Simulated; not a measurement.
A 96-atom cell of Mo on the Hf site in monoclinic HfO2, charge 0, off equilibrium (a step of a relaxation). Level of theory: PBE, PAW (plane waves to 420 eV). 2×2×2 shifted k-points, spin-polarised from a moment of 2 μB. The relaxation began from the geometry relaxed at the charge before, with small random moves.

```
96
Lattice="10.323 0.000 0.003 0.000 10.424 0.000 -1.800 0.000 10.552" Properties=species:S:1:pos:R:3 pbc="T T T"
Mo     1.230     0.267     1.113
Hf     0.784     2.375     3.724
Hf     3.460     2.821     1.545
Hf     3.012     4.999     4.177
O     -0.436     0.905     4.510
O      0.051     1.645     1.826
O      1.426     3.870     5.145
O      1.873     3.959     2.539
O      2.364     1.264     2.750
O      2.820     1.324     0.148
O      4.214     3.501     3.441
O      4.666     4.313     0.801
Hf     0.322     0.224     6.384
Hf    -0.125     2.368     9.036
Hf     2.566     2.831     6.818
Hf     2.116     4.989     9.447
O     -1.316     0.920     9.838
O     -0.890     1.688     7.148
O      0.545     3.864    10.433
O      0.978     3.951     7.794
O      1.469     1.280     8.041
O      1.926     1.332     5.409
O      3.332     3.512     8.703
O      3.776     4.319     6.074
Hf     1.230     5.421     1.105
Hf     0.783     7.620     3.722
Hf     3.438     8.082     1.532
Hf     2.996    10.208     4.173
O     -0.413     6.114     4.474
O      0.004     6.890     1.845
O      1.440     9.081     5.167
O      1.853     9.185     2.527
O      2.367     6.493     2.752
O      2.829     6.542     0.144
O      4.199     8.714     3.439
O      4.713     9.517     0.766
Hf     0.333     5.434     6.374
Hf    -0.107     7.591     9.023
Hf     2.574     8.041     6.815
Hf     2.116    10.206     9.459
O     -1.327     6.113     9.765
O     -0.880     6.915     7.128
O      0.582     9.043    10.400
O      0.992     9.148     7.785
O      1.476     6.475     8.035
O      1.918     6.553     5.403
O      3.334     8.731     8.719
O      3.770     9.533     6.070
Hf     6.399     0.232     1.110
Hf     5.927     2.386     3.750
Hf     8.626     2.807     1.525
Hf     8.201     4.990     4.168
O      4.724     0.898     4.484
O      5.189     1.725     1.838
O      6.610     3.876     5.150
O      7.061     3.943     2.507
O      7.511     1.279     2.778
O      7.977     1.352     0.122
O      9.402     3.483     3.430
O      9.834     4.300     0.793
Hf     5.490     0.220     6.379
Hf     5.039     2.386     9.007
Hf     7.738     2.822     6.825
Hf     7.291     4.988     9.462
O      3.849     0.902     9.761
O      4.288     1.716     7.113
O      5.706     3.851    10.443
O      6.152     3.948     7.790
O      6.629     1.258     8.055
O      7.069     1.341     5.405
O      8.498     3.512     8.708
O      8.944     4.298     6.062
Hf     6.372     5.442     1.106
Hf     5.923     7.612     3.727
Hf     8.652     8.053     1.547
Hf     8.189    10.203     4.176
O      4.737     6.111     4.468
O      5.173     6.938     1.825
O      6.592     9.086     5.157
O      7.038     9.167     2.515
O      7.530     6.499     2.739
O      7.971     6.563     0.133
O      9.363     8.689     3.467
O      9.913     9.562     0.831
Hf     5.495     5.432     6.369
Hf     5.040     7.586     9.004
Hf     7.733     8.036     6.813
Hf     7.301    10.191     9.467
O      3.833     6.104     9.755
O      4.289     6.919     7.111
O      5.749     9.085    10.417
O      6.143     9.155     7.804
O      6.624     6.477     8.043
O      7.080     6.549     5.389
O      8.492     8.722     8.718
O      8.927     9.525     6.081
```

Task: Which atoms (counted from 1) feel the largest forces, and how much energy is released by the end of this relaxation?

Result: 
```
atom     Fx     Fy     Fz  size (eV/Å)
----  -----  -----  -----  -----------
Mo1    0.64  -0.84  -0.73         1.28
O6    -0.67   0.93   0.57         1.28
O43   -0.35   0.49   0.50         0.78
Hf27   0.47  -0.34  -0.14         0.59
Hf26   0.00  -0.43   0.31         0.53
Hf28   0.32  -0.10   0.35         0.48
```
Relaxation lowers the energy by 0.23 eV.
